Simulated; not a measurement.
# Li2S, response to strain

Consider Li₂S in the anti-fluorite structure (space group Fm-3m, No. 225; a = 5.706 Å). Axes: x, y, z lie along the cube axes.

Strains are applied to the cell and any free atomic positions relax; under biaxial strain the out-of-plane vector relaxes too.

Level of theory: PBE (plane waves to 420 eV, PAW, without spin-orbit coupling).

Notes on the quantities. energy relative to the base: free energy F.

```tsv
change	band gap	ratio −ε⊥/ε∥	energy relative to the base	electron mass
base	3.39 eV	–	0 meV/atom	0.64 mₑ along k, 0.34 mₑ across (at X)
biaxial strain −3.00 %, plane normal [001], relaxed out of plane	3.24 eV	0.48	+8.6 meV/atom	___
biaxial strain −2.50 %, plane normal [001], relaxed out of plane	3.27 eV	0.47	___	0.61 mₑ along k, 0.34 mₑ across (at X)
biaxial strain −1.50 %, plane normal [001], relaxed out of plane	3.32 eV	0.46	+2.1 meV/atom	0.62 mₑ along k, 0.34 mₑ across (at X)
biaxial strain −1.00 %, plane normal [001], relaxed out of plane	3.35 eV	0.47	+0.9 meV/atom	0.62 mₑ along k, 0.34 mₑ across (at X)
biaxial strain −0.50 %, plane normal [001], relaxed out of plane	3.37 eV	–	+0.2 meV/atom	0.62 mₑ along k, 0.34 mₑ across (at X)
biaxial strain +1.00 %, plane normal [001], relaxed out of plane	3.33 eV	___	+0.9 meV/atom	0.62 mₑ along k, 0.35 mₑ across (at X)
biaxial strain +1.50 %, plane normal [001], relaxed out of plane	3.31 eV	0.43	+2.0 meV/atom	0.62 mₑ along k, 0.35 mₑ across (at X)
biaxial strain +2.00 %, plane normal [001], relaxed out of plane	3.28 eV	0.43	+3.5 meV/atom	0.61 mₑ along k, 0.36 mₑ across (at X)
biaxial strain +2.50 %, plane normal [001], relaxed out of plane	3.26 eV	0.42	+5.5 meV/atom	0.61 mₑ along k, 0.36 mₑ across (at X)
```

Task: Some entries are withheld; estimate them.

Result: 
- biaxial strain −3.00 %, plane normal [001], relaxed out of plane, electron mass: 0.60 mₑ along k, 0.34 mₑ across (at X)
- biaxial strain −2.50 %, plane normal [001], relaxed out of plane, energy relative to the base: +5.9 meV/atom
- biaxial strain +1.00 %, plane normal [001], relaxed out of plane, ratio −ε⊥/ε∥: 0.44

Masses are band curvatures over ±0.01 Å⁻¹ around the edge. Along k means along the line from Γ to the band edge. No phonon test of stability was made.

The program is an electronic-structure code.
